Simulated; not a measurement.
Cell of Ir-slab on GaN(0001), H below, bare-slab (a run towards one local minimum of the spacing) (layers strained to one cell), atoms relaxed in a fixed cell:

```
CELL_PARAMETERS angstrom
      5.54332     0.00000     0.00000
     -2.77166     4.80066     0.00000
      0.00000     0.00000    33.88200
ATOMIC_POSITIONS crystal
  N  0.33324 0.33325 0.29518
  N  0.66675 0.00000 0.29518
  N  0.00000 0.66676 0.29518
  Ga 0.33342 0.00001 0.31548
  Ga 0.66658 0.66658 0.31548
  Ga 0.99999 0.33342 0.31548
  N  0.33355 0.00001 0.37146
  N  0.66646 0.66645 0.37146
  N  0.99999 0.33354 0.37146
  Ga 0.33321 0.33321 0.39323
  Ga 0.66679 0.99999 0.39323
  Ga 0.00001 0.66679 0.39323
  N  0.33341 0.33336 0.44931
  N  0.66664 0.00005 0.44931
  N  0.99995 0.66659 0.44931
  Ga 0.32916 0.99989 0.47211
  Ga 0.67073 0.67084 0.47211
  Ga 0.00011 0.32927 0.47211
  H  0.33318 0.33319 0.26488
  H  0.66681 0.99999 0.26488
  H  0.00001 0.66682 0.26488
  Ir 0.00000 0.00000 0.54045
  Ir 0.99981 0.49509 0.54189
  Ir 0.49529 0.00019 0.54189
  Ir 0.50491 0.50471 0.54189
  Ir 0.16489 0.33231 0.60586
  Ir 0.16742 0.83511 0.60586
  Ir 0.66667 0.33333 0.60625
  Ir 0.66769 0.83258 0.60586
  Ir 0.33333 0.16667 0.67037
  Ir 0.33333 0.66667 0.66999
  Ir 0.83333 0.16667 0.67037
  Ir 0.83333 0.66667 0.67037
  Ir 0.00000 0.00000 0.73395
  Ir 0.00000 0.50000 0.73379
  Ir 0.50000 0.00000 0.73379
  Ir 0.50000 0.50000 0.73379
```

These are PBE+D3(BJ) (plane waves to 420 eV, PAW) values and carry that method's errors. Scalar-relativistic, without spin–orbit coupling. Its k-point mesh 7×7×1, Fermi–Dirac width 0.05 eV. A dipole correction is on.

Problem. Give the plane-averaged electrostatic potential energy of an electron along the normal (the smooth PAW potential), about its mean over the cell, from 5 Å under the lowest atom to 5 Å over the highest.

Solution. 
```
z (Å) | V (eV)
    4.094 | ########################## 4.92
    4.376 | ########################## 4.92
    4.659 | ########################## 4.91
    4.941 | ########################## 4.91
    5.223 | ########################## 4.90
    5.506 | ########################## 4.89
    5.788 | ########################## 4.87
    6.071 | ########################## 4.85
    6.353 | ########################## 4.82
    6.635 | ########################## 4.77
    6.918 | ########################## 4.72
    7.200 | ########################## 4.64
    7.623 | ########################## 4.47
    7.906 | ########################## 4.28
    8.188 | ######################### 3.99
    8.470 | ######################### 3.49
    8.753 | ####################### 2.03
    9.035 | ###################### 1.12
    9.318 | ####################### 1.63
    9.600 | ################### -2.03
    9.882 | ############# -7.49
   10.165 | ########### -10.14
   10.447 | ############ -8.52
   10.729 | ############### -6.20
   11.012 | ################ -4.85
   11.294 | ################### -2.23
   11.576 | ####################### 1.35
   11.859 | ######################## 2.81
   12.141 | ##################### -0.03
   12.423 | ################ -5.15
   12.706 | ############ -8.54
   12.988 | ############# -7.63
   13.270 | ################ -5.31
   13.553 | ################# -4.20
   13.976 | ##################### -0.52
   14.259 | ######################## 2.91
   14.541 | ######################### 3.74
   14.823 | ##################### 0.30
   15.106 | ################ -4.62
   15.388 | ############# -7.38
   15.670 | ############### -6.13
   15.953 | ################# -4.13
   16.235 | ################## -3.14
   16.517 | #################### -1.11
   16.800 | ####################### 2.07
   17.082 | ######################### 3.85
   17.365 | ####################### 2.22
   17.647 | ################ -4.49
   17.929 | ####### -13.52
   18.212 | # -19.47
   18.494 | # -19.42
   18.776 | ####### -13.44
   19.059 | ################ -4.76
   19.341 | ###################### 0.78
   19.623 | ##################### -0.41
   19.906 | ############# -7.75
   20.329 | # -18.96
   20.612 |  -20.33
   20.894 | ##### -15.56
   21.176 | ############## -7.11
   21.459 | ##################### -0.19
   21.741 | ###################### 0.31
   22.023 | ############### -5.86
   22.306 | ###### -14.51
   22.588 |  -20.01
   22.870 | # -19.60
   23.153 | ####### -13.50
   23.435 | ################ -4.79
   23.717 | ###################### 0.61
   24.000 | #################### -1.04
   24.282 | ############ -8.75
   24.564 | #### -16.72
   24.847 |  -20.20
   25.129 | ### -17.25
   25.412 | ########### -9.34
   25.694 | ##################### -0.44
   25.976 | ########################## 4.63
   26.259 | ############################ 6.70
   26.682 | ############################# 7.92
   26.964 | ############################## 8.22
   27.247 | ############################## 8.35
   27.529 | ############################## 8.42
   27.811 | ############################## 8.45
   28.094 | ############################## 8.46
   28.376 | ############################## 8.47
   28.659 | ############################## 8.47
   28.941 | ############################## 8.47
   29.223 | ############################## 8.47
   29.506 | ############################## 8.47
   29.788 | ############################## 8.47
```
